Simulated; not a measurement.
Take SrTe in the rock salt structure (space group Fm-3m, No. 225) as the base.

```
CELL_PARAMETERS angstrom
      0.00000     3.30333     3.30333
      3.30333     0.00000     3.30333
      3.30333     3.30333     0.00000
ATOMIC_POSITIONS crystal
  Sr 0.00000 0.00000 0.00000
  Te 0.50000 0.50000 0.50000
```

Levels (PAW): PBEsol (420 eV, no spin-orbit coupling); r2SCAN (500 eV, scalar-relativistic without spin-orbit coupling).

The geometry is relaxed with PBEsol.

```
Quantity                       Value
--------------------------  --------
PBEsol pressure             0.00 GPa
PBEsol smallest direct gap   2.33 eV
PBEsol band gap              1.57 eV
```

Q: What does r2SCAN give at this geometry for the pressure, smallest direct gap and band gap?

A: The pressure goes from zero to 1.72 GPa; the smallest direct gap grows by 0.495 eV to 2.83 eV; the band gap increases by 0.49 eV to 2.06 eV.

Single points use the geometry relaxed with PBEsol. Their cutoffs differ, which shifts pressures a little. Spin-orbit coupling, missing from the scalar runs, can matter with Te. Whether these cells are dynamically stable was not tested.
